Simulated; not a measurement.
```xyz
40
Lattice="3.2795 0.0000 0.0000 -1.6397 2.8401 0.0000 0.0000 0.0000 53.5673" Properties=species:S:1:pos:R:3 pbc="T T T"
Zn     0.0000     1.8934     0.0456
O      0.0000     1.8934     2.0468
Zn     1.6397     0.9467     2.6939
O      1.6397     0.9467     4.6948
Zn     0.0000     1.8934     5.3425
O      0.0000     1.8934     7.3434
Zn     1.6397     0.9467     7.9911
O      1.6397     0.9467     9.9920
Zn     0.0000     1.8934    10.6397
O      0.0000     1.8934    12.6406
Zn     1.6397     0.9467    13.2883
O      1.6397     0.9467    15.2893
Zn     0.0000     1.8934    15.9370
O      0.0000     1.8934    17.9380
Zn     1.6397     0.9467    18.5857
O      1.6397     0.9467    20.5867
Zn     0.0000     1.8934    21.2344
O      0.0000     1.8934    23.2354
Zn     1.6397     0.9467    23.8831
O      1.6397     0.9467    25.8841
Zn     0.0000     1.8934    26.5318
O      0.0000     1.8934    28.5329
Zn     1.6397     0.9467    29.1806
O      1.6397     0.9467    31.1816
Zn     0.0000     1.8934    31.8293
O      0.0000     1.8934    33.8302
Zn     1.6397     0.9467    34.4780
O      1.6397     0.9467    36.4789
Zn     0.0000     1.8934    37.1268
O      0.0000     1.8934    39.1275
Zn     1.6397     0.9467    39.7756
O      1.6397     0.9467    41.7761
Zn     0.0000     1.8934    42.4246
O      0.0000     1.8934    44.4245
Zn     1.6397     0.9467    45.0748
O      1.6397     0.9467    47.0727
Zn     0.0000     1.8934    47.7229
O      0.0000     1.8934    49.6954
Cd     1.6397     0.9467    50.7287
O      1.6397     0.9467    52.9661
```

Calculation: PBE (plane waves to 420 eV, PAW). Scalar-relativistic, without spin–orbit coupling; PBE gaps are too small against experiment. Its k-point mesh 12×12×1, Fermi–Dirac width 0.01 eV.

Task: This cell holds two materials in layers. Name them, and give its gap.

Result: A (0001) superlattice of 19 layers of ZnO and 1 of CdO (both in the wurtzite type), in-plane lattice that of ZnO; the cell holds Zn19O20Cd1 (CdO held in this type, which need not be the stable form).
```
Item                                                                                     Result
----------------------------------------------------------------------  -----------------------
strain of bulk CdO held on this lattice, in plane and along the normal  -10.64 %, then +11.66 %
PBE gap of the superlattice over the mesh and listed points off it                      0.23 eV
```
